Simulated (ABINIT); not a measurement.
# A self-consistent single point of CdTe (R3m, 2 atoms in the cell) with ABINIT

Method: PBE, PAW (JTH v2.0 PBE PAW) (plane waves; ABINIT 10.0.3).

Input:

```
# CdTe, JTH v2.0 PBE PAW
pp_dirpath "./"
pseudos "Cd.GGA_PBE-JTH.xml, Te.GGA_PBE-JTH.xml"
acell 3*1.0 Angstrom
rprim
         0.0000000000    3.2497200000    3.2497200000
         3.2497200000    0.0000000000    3.2497200000
         3.2497200000    3.2497200000    0.0000000000
natom 2
ntypat 2
znucl 48 52
typat 1 2
xred
         0.0044420000    0.0044420000    0.0044420000
         0.2500000000    0.2500000000    0.2500000000
ecut 544 eV
pawecutdg 1088 eV
pawxcdev 0
ixc 11
occopt 3
tsmear 0.05 eV
nband 14
kptopt 1
ngkpt 3 3 3
nshiftk 1
shiftk 0 0 0
nstep 60
toldfe 1.0e-09
prtwf 0
prtden 0
enunit 1
```

Output (repeated stretches shortened):

```
 Symmetries : space group R3 m (#160); Bravais hR (rhombohedral)

 -outvars: echo values of preprocessed input variables --------
            acell      1.8897261329E+00  1.8897261329E+00  1.8897261329E+00 Bohr
             ecut      1.99916330E+01 Hartree
           enunit           1
              ixc          11
         kptrlatt        3    0    0      0    3    0      0    0    3
          kptrlen      2.60543993E+01
            natom           2
            nband          14
            ngfft          36      36      36
          ngfftdg          50      50      50
             nkpt           6
            nstep          60
             nsym           6
           ntypat           2
           occopt           3
        pawecutdg      3.99832660E+01 Hartree
         pawxcdev           0
            rprim      0.0000000000E+00  3.2497200000E+00  3.2497200000E+00
                       3.2497200000E+00  0.0000000000E+00  3.2497200000E+00
                       3.2497200000E+00  3.2497200000E+00  0.0000000000E+00
          spgroup         160
           toldfe      1.00000000E-09 Hartree
           tsmear      1.83746627E-03 Hartree
            typat      1  2
           useylm           1
             xred      4.4420000000E-03  4.4420000000E-03  4.4420000000E-03
                       2.5000000000E-01  2.5000000000E-01  2.5000000000E-01
            znucl       48.00000   52.00000

== DATASET  1 ==================================================================

 Exchange-correlation functional for the present dataset will be:
  GGA: Perdew-Burke-Ernzerhof functional - ixc=11
 Citation for XC functional:
  J.P.Perdew, K.Burke, M.Ernzerhof, PRL 77, 3865 (1996)

 Real(R)+Recip(G) space primitive vectors, cartesian coordinates (Bohr,Bohr^-1):
 R(1)=  0.0000000  6.1410808  6.1410808  G(1)= -0.0814189  0.0814189  0.0814189
 R(2)=  6.1410808  0.0000000  6.1410808  G(2)=  0.0814189 -0.0814189  0.0814189
 R(3)=  6.1410808  6.1410808  0.0000000  G(3)=  0.0814189  0.0814189 -0.0814189
 Unit cell volume ucvol=  4.6319561E+02 bohr^3
 Angles (23,13,12)=  6.00000000E+01  6.00000000E+01  6.00000000E+01 degrees

 Coarse grid specifications (used for wave-functions):

 getcut: wavevector=  0.0000  0.0000  0.0000  ngfft=  36  36  36
         ecut(hartree)=     19.992   => boxcut(ratio)=   2.05946

 Fine grid specifications (used for densities):

 getcut: wavevector=  0.0000  0.0000  0.0000  ngfft=  50  50  50
         ecut(hartree)=     39.983   => boxcut(ratio)=   2.02339

   2.44797133E+03                                ecore*ucvol(ha*bohr**3)

_setup2: Arith. and geom. avg. npw (full set) are    1976.926    1976.880

--- !BeginCycle
solver: {iscf: 17, nstep: 60, nline: 4, wfoptalg: 10, }
tolerances: {toldfe: 1.00E-09, }
...

     iter   Etot(hartree)      deltaE(h)  residm     nres2
 ETOT  1  -55.837485826444    -5.584E+01 1.442E-01 2.384E+00
 ETOT  2  -55.896080799349    -5.859E-02 4.484E-02 3.850E-01
 ETOT  3  -55.895451947287     6.289E-04 2.334E-02 1.000E-01
 ETOT  4  -55.896117677426    -6.657E-04 3.215E-03 3.250E-02
 ETOT  5  -55.896624761983    -5.071E-04 2.035E-01 1.216E-03
 ETOT  6  -55.896673433169    -4.867E-05 1.101E-03 3.446E-04
   [... 7 lines left out ...]
 ETOT 14  -55.896697006528    -9.070E-09 3.232E-06 1.739E-08
 ETOT 15  -55.896697010196    -3.668E-09 4.809E-06 1.010E-08
 ETOT 16  -55.896697011666    -1.471E-09 1.440E-06 6.168E-09
 ETOT 17  -55.896697012230    -5.634E-10 2.188E-06 2.635E-10
 ETOT 18  -55.896697012459    -2.296E-10 6.403E-07 8.930E-11

 At SCF step   18, etot is converged :
  for the second time, diff in etot=  2.296E-10 < toldfe=  1.000E-09

 Cartesian components of stress tensor (hartree/bohr^3)
  sigma(1 1)= -1.05259434E-04  sigma(3 2)= -1.54143835E-05
  sigma(2 2)= -1.05259434E-04  sigma(3 1)= -1.54143835E-05
  sigma(3 3)= -1.05259434E-04  sigma(2 1)= -1.54143835E-05

 ----iterations are completed or convergence reached----

 reduced coordinates (array xred) for    2 atoms
       0.004442000000      0.004442000000      0.004442000000
       0.250000000000      0.250000000000      0.250000000000
 cartesian forces (eV/Angstrom) at end:
    1     -0.14808727953961    -0.14808727953961    -0.14808727953961
    2      0.14808727953961     0.14808727953961     0.14808727953961
 frms,max,avg= 1.4808728E-01 1.4808728E-01   2.092E-05  2.092E-05  2.092E-05 e/A
 length scales=  1.889726132886  1.889726132886  1.889726132886 bohr
              =  1.000000000000  1.000000000000  1.000000000000 angstroms
 Fermi (or HOMO) energy (eV) =  -2.24725   Average Vxc (eV)=  -8.31770
 Eigenvalues (   eV  ) for nkpt=   6  k points:
 kpt#   1, nband= 14, wtk=  0.03704, kpt=  0.0000  0.0000  0.0000 (reduced coord)
 -13.75451  -11.00201  -10.96927  -10.96927  -10.73440  -10.73440   -2.68805   -2.61273
  -2.61273   -1.92173    1.92184    1.92184    1.98943    4.97892
 prteigrs : prtvol=0 or 1, do not print more k-points.

--- !EnergyTerms
comment             : Components of total free energy in Hartree
kinetic             :  1.52844284512426E+01
hartree             :  1.58988774067442E+01
xc                  : -7.28121042532058E+00
Ewald energy        : -3.82945063345527E+01
psp_core            :  5.28496231066233E+00
local_psp           : -4.64831517703047E+01
spherical_terms     : -3.06090668445758E-01
internal            : -5.58966910299746E+01
'-kT*entropy'       : -3.22952645869490E-06
total_energy        : -5.58966942595010E+01
total_energy_eV     : -1.52102640400034E+03
...

-Cartesian components of stress tensor (GPa)         [Pressure=  3.0968E+00 GPa]
- sigma(1 1)= -3.09683895E+00  sigma(3 2)= -4.53506744E-01
- sigma(2 2)= -3.09683895E+00  sigma(3 1)= -4.53506744E-01
- sigma(3 3)= -3.09683895E+00  sigma(2 1)= -4.53506744E-01

 Calculation completed.
```

The run converged in 18 iterations.

The starting cell has typed, rounded lattice constants, without a prior relaxation at this level. Its lattice was rescaled by up to half a per cent. One atom was moved a little off its site on purpose. With a pressure of about 3 GPa the cell is away from its equilibrium volume at this level.
